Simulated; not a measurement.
# P3N5 (C2/c, No. 15; cell taken from a computed entry)

The numbers are results of PBE-D3(BJ) (plane waves, PAW), not measurements.

Numerical settings: plane-wave cutoff 500 eV, scalar-relativistic PAW data made under PBE.

Cell: relaxed at this level.

```json
{
  "volume_per_atom": "12.37 Å³/atom"
}
```

Note: the relaxation could not lower the start's symmetry, so the cell can be a saddle point above a distorted one.
